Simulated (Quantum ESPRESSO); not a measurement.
A self-consistent single point of Mg7Si4O16 (C2, 27 atoms in the cell) with Quantum ESPRESSO.

Method: LDA (PZ), GBRV 1.5 ultrasoft (LDA) pseudopotentials (plane waves; Quantum ESPRESSO).

```
Mg7(SiO4)4
1.0
    4.96136    -5.89811     0.00000
    4.96136     5.89811     0.00000
   -3.03915     0.00000     4.80337
Mg Si O
7 4 16
Cartesian
  2.63369  -2.99223   0.01177
  4.24990  -2.99223   4.79160
  4.22812   0.02631   4.62497
  2.65547   0.02631   0.17840
  3.44179   4.24994   2.40168
  3.44179  -4.44859   2.40168
  4.96136   4.41839   0.00000
  1.75791   1.53422   2.97473
  5.12567   1.53422   1.82864
  5.13084  -1.46462   1.89858
  1.75275  -1.46462   2.90479
  4.21072  -2.70735   1.34197
  2.67286  -2.70735   3.46140
  2.62666   2.80420   3.60406
  4.25693   2.80420   1.19931
  8.89490  -0.10652   1.12106
 -2.01132  -0.10652   3.68231
  2.42456   0.01274   3.44233
  4.45903   0.01274   1.36103
  5.05620   1.48868   3.45357
  1.82739   1.48868   1.34979
  0.24968  -1.50343   3.59479
  6.63391  -1.50343   1.20858
  0.22632   1.50508   3.59470
  6.65726   1.50508   1.20867
  5.18119  -1.47004   3.54599
  1.70239  -1.47004   1.25738
```

Reference input (self-consistent single point, DFT, LDA (PZ), plane waves, GBRV 1.5 ultrasoft (LDA) pseudopotentials): ecutwfc = 40 Ry; ecutrho = 200 Ry; occupations = smearing; smearing = marzari-vanderbilt; degauss = 0.0073499 Ry; potentials = {Mg: mg_lda_v1.4.uspp.F.UPF, Si: si_lda_v1.uspp.F.UPF, O: o_lda_v1.2.uspp.F.UPF}; K_POINTS = automatic 3 3 4 1 1 1; conv_thr = 1e-08 Ry. This run's input differs from it in these lines:

```diff
@@ -19,3 +19,3 @@
 &electrons
-    conv_thr = 1e-8
+    conv_thr = 7.3e-05
 /
```

Log, with long lists cut:

```
     Self-consistent Calculation

     iteration #  1     ecut=    40.00 Ry     beta= 0.70

---- Real-time Memory Report at c_bands before calling an iterative solver
           371 MiB given to the printing process from OS
           300 MiB allocation reported by mallinfo(arena+hblkhd)
------------------

     total energy              =   -1430.73431724 Ry
     estimated scf accuracy    <       5.53271069 Ry

     iteration #  2     ecut=    40.00 Ry     beta= 0.70

---- Real-time Memory Report at c_bands before calling an iterative solver
           611 MiB given to the printing process from OS
   [... lines left out ...]

---- Real-time Memory Report at c_bands before calling an iterative solver
           636 MiB given to the printing process from OS
           360 MiB allocation reported by mallinfo(arena+hblkhd)
------------------

     total energy              =   -1433.51078105 Ry
     estimated scf accuracy    <       0.00065886 Ry

     iteration # 13     ecut=    40.00 Ry     beta= 0.70

---- Real-time Memory Report at c_bands before calling an iterative solver
           636 MiB given to the printing process from OS
           360 MiB allocation reported by mallinfo(arena+hblkhd)
------------------
     End of self-consistent calculation

     the Fermi energy is     5.3097 ev

!    total energy              =   -1433.51076097 Ry
     estimated scf accuracy    <       0.00005827 Ry
     smearing contrib. (-TS)   =       0.00034755 Ry
     internal energy E=F+TS    =   -1433.51110852 Ry

     convergence has been achieved in  13 iterations

     Forces acting on atoms (cartesian axes, Ry/au):

     atom    1 type  1   force =     0.00534807    0.00117183    0.00189214
     atom    2 type  1   force =    -0.00534807    0.00117183   -0.00189214
     atom    3 type  1   force =     0.00417496    0.00054761    0.00255130
     atom    4 type  1   force =    -0.00417496    0.00054761   -0.00255130
     atom    5 type  1   force =     0.00000000    0.00587300    0.00000000
   [... 18 lines left out ...]
   [... lines left out ...]
     Total force =     0.048628     Total SCF correction =     0.025453
   [... lines left out ...]
     SCF correction compared to forces is large: reduce conv_thr to get better values

          total   stress  (Ry/bohr**3)                   (kbar)     P=      -93.12
  -0.00059768   0.00000000   0.00001906          -87.92        0.00        2.80
   0.00000000  -0.00064097   0.00000000            0.00      -94.29        0.00
   0.00001906   0.00000000  -0.00066035            2.80        0.00      -97.14

   JOB DONE.
```

The run converged in 13 iterations. Against the reference run the free energy stays essentially unchanged (within 1 meV/atom), the pressure goes from -9.50 to -9.31 GPa and the largest force goes from 0.396 to 0.410 eV/Å. The full log also holds: “SCF correction compared to forces is large: reduce conv_thr to get better values”.

The starting cell comes from a database of computed structures (which also holds hypothetical and non-ambient phases and stackings), without a prior relaxation at this level. With a pressure of about -9 GPa the cell is away from its equilibrium volume at this level. The run gives no clean gap (levels at the Fermi energy touch, overlap or are partly filled at this smearing), which alone does not show that the compound is a metal.

Cost on one core of a shared machine: roughly 4 min.
